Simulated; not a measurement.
Subject: the strain energy of Fe, cell A over cell B. The value is E(A) − E(B), in meV per atom.

A: Fe (bcc, Im-3m), 1 atom in the cell, strained: lattice held at the given values; spin state with PBE: net moment 3.0 μB a cell, k-point mesh 19×19×19 on the run's own vectors.
```xyz
1
Lattice="2.9030 0.0000 0.0000 -0.9677 2.7370 0.0000 -0.9677 -1.3685 2.3703" Properties=species:S:1:pos:R:3 pbc="T T T"
Fe     0.0000     0.0000     0.0000
```

B: Fe (bcc, Im-3m), 1 atom in the cell, strained: lattice held at the given values; spin state with PBE: net moment 2.2 μB a cell, k-point mesh 22×22×22 on the run's own vectors.
```
Fe
1.0
    2.48203     0.00000     0.00000
   -0.82734     2.34008     0.00000
   -0.82734    -1.17004     2.02657
Fe
1
Direct
  0.00000   0.00000   0.00000
```

All numbers come from an electronic-structure code, plane waves with PAW, its PAW set soft_1, cutoff 420 eV, 500 eV for r2SCAN. The structures are at rest with PBE, within the held lattices; other levels are single points on them. Neutral cells; Fermi-Dirac smearing of at most 0.10 eV in the solids, energies taken to zero width. The lattices are those relaxed with PBE or held as stated, so at other levels the solids can be strained, which adds to the spread. A dispersion term (D3(BJ), or D4 for r2SCAN) was computed beside these levels and is taken off wherever the name lacks it. Static lattices, no vibrational contributions. No search over spin orders was made beyond those shown. The state moves with the level: B has a net moment of 2.7 μB with r2SCAN and 2.2 μB with PBE. No phonons were computed, so the higher form may be unstable once its symmetry is let go.

### Question
What is the computed value (PBE)?

### Answer
999 meV/atom for A less B, so Fe (bcc, Im-3m) (B) lies lower.

### Question
List the value at the remaining levels and say how far they part.

### Answer
| Method | value (meV/atom) | less PBE |
|---|---|---|
| r2SCAN | 960 | -39 |

The levels shown span 39 meV/atom, from r2SCAN (960) to PBE (999).
